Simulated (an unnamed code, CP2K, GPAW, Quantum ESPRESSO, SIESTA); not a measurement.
RbSr3 (P1, 4 atoms in the cell) computed with different codes at matched settings

Self-consistent single point, at a second geometry (atoms moved at random). First geometry:

```yaml
crystal:
  lattice:
    - [-3.09065, 3.09065, 6.37601]
    - [3.09065, -3.09065, 6.37601]
    - [3.09065, 3.09065, -6.37601]
  atoms:
    - { symbol: Rb, position: [0.00000, 0.00000, 0.00000] }
    - { symbol: Sr, position: [0.75000, 0.25000, 0.50000] }
    - { symbol: Sr, position: [0.25000, 0.75000, 0.50000] }
    - { symbol: Sr, position: [0.50000, 0.50000, 0.00000] }
```

Second geometry:
```
RbSr3
1.0
   -3.09065     3.09065     6.37601
    3.09065    -3.09065     6.37601
    3.09065     3.09065    -6.37601
Rb Sr
1 3
Direct
  0.00242   0.00064   0.01011
  0.74126   0.24380   0.49024
  0.25927   0.76610   0.51323
  0.49705   0.48946   0.98642
```

Shared settings, as the unnamed code writes them: kpoints.mp_grid.grid = 5 5 5; scf.occupations.method = fermi_dirac; scf.occupations.width = 0.1 eV. Potentials and cutoffs stand in the table.

```json
[
 {"code": "CP2K", "model": "PBEsol, GPW, DZVP-MOLOPT-SR-GTH basis, GTH-PBE potentials (GTH_POTENTIALS)", "ΔF from the first geometry (meV/atom)": "4.9", "pressure (GPa)": "-0.16", "largest force (eV/Å)": "0.181", "cutoff": "grid 500 Ry"},
 {"code": "Quantum ESPRESSO", "model": "PBEsol, PseudoDojo standard norm-conserving (PBESOL) pseudopotentials", "ΔF from the first geometry (meV/atom)": "4.4", "pressure (GPa)": "-0.43", "largest force (eV/Å)": "0.162", "cutoff": "70 Ry"},
 {"code": "unnamed code", "model": "PBEsol, PAW files made with PBE", "ΔF from the first geometry (meV/atom)": "4.4", "pressure (GPa)": "-0.43", "largest force (eV/Å)": "0.162", "cutoff": "420 eV"},
 {"code": "GPAW", "model": "PBEsol, GPAW PAW datasets PBEsol (made by gpaw-setup)", "ΔF from the first geometry (meV/atom)": "4.4", "pressure (GPa)": "-0.43", "largest force (eV/Å)": "0.162", "cutoff": "550 eV"},
 {"code": "SIESTA", "model": "GGA PBEsol, numerical atomic orbitals DZP, PseudoDojo PBEsol standard norm-conserving potentials (rewritten from UPF to PSML)", "ΔF from the first geometry (meV/atom)": "7.4", "pressure (GPa)": "1.53", "largest force (eV/Å)": "0.285", "cutoff": "grid 300 Ry"}
]
```

Size of the force on each atom (eV/Å): Sizes of forces hide their directions.

```json
[
 {"code": "CP2K", "Rb1": "0.122", "Sr2": "0.094", "Sr3": "0.181", "Sr4": "0.144"},
 {"code": "Quantum ESPRESSO", "Rb1": "0.110", "Sr2": "0.083", "Sr3": "0.162", "Sr4": "0.131"},
 {"code": "unnamed code", "Rb1": "0.110", "Sr2": "0.083", "Sr3": "0.162", "Sr4": "0.131"},
 {"code": "GPAW", "Rb1": "0.111", "Sr2": "0.084", "Sr3": "0.162", "Sr4": "0.132"},
 {"code": "SIESTA", "Rb1": "0.172", "Sr2": "0.153", "Sr3": "0.285", "Sr4": "0.210"}
]
```

The spread over the programs that give each value: ΔF from the first geometry within 3.0 meV/atom; pressure within 1.96 GPa; largest force within 0.123 eV/Å.

CP2K and SIESTA use small atom-centred bases, whose incompleteness enters pressures, forces and empty levels differently from a plane-wave cutoff. The unnamed code's pressure is given at a fixed set of plane waves, as the other plane-wave codes print theirs. In the pressure, SIESTA (by 1.96) lies more than 1 GPa from the median of the plane-wave programs. In the force vectors, SIESTA (by 0.123) lies more than 0.08 eV/Å from the median of the plane-wave programs.

The starting cell comes from a database of computed structures (which also holds hypothetical and non-ambient phases and stackings), without a prior relaxation at this level. For this run, on top of that: atoms moved at random.

Keys are those of the unnamed code.
